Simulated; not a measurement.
Start from CdS in the wurtzite structure (space group P6_3mc, No. 186; a = 4.196 Å, c = 6.830 Å).

The other end (x = 1) is ZnS in the wurtzite structure (space group P6_3mc, No. 186): 20.18 Å³/atom, gap 2.08 eV.

Computed with PBE/PAW, no spin-orbit coupling.

Zn replaces a fraction x of Cd; each row is one arrangement (x, atoms in the cell, starting space group or random), fully relaxed.

One change was made to it. Results:

The deviation of the volume from the linear (Vegard-type) interpolation is -0.6 %; the mixing energy amounts to +23 meV/atom; the valence-band top at Γ (three highest levels, from the VBM) goes from 0.00, 0.00, -0.04 eV to 0.00, -0.05, -0.12 eV.

**Question.** Name the change that was made.
A. x(Zn) = 0.5, 12 atoms, Cm (arrangement B)
B. x(Zn) = 0.333, 12 atoms, R3
C. x(Zn) = 0.833, 12 atoms, R3

**Answer.** A, x(Zn) = 0.5, 12 atoms, Cm (arrangement B). For comparison, the mixing energy in the other runs: x(Zn) = 0.833, 12 atoms, R3 gives +9 meV/atom; x(Zn) = 0.333, 12 atoms, R3 gives +18 meV/atom.

These are small ordered cells, not random alloys; other orderings at the same x differ. Stability against distortions was not tested.
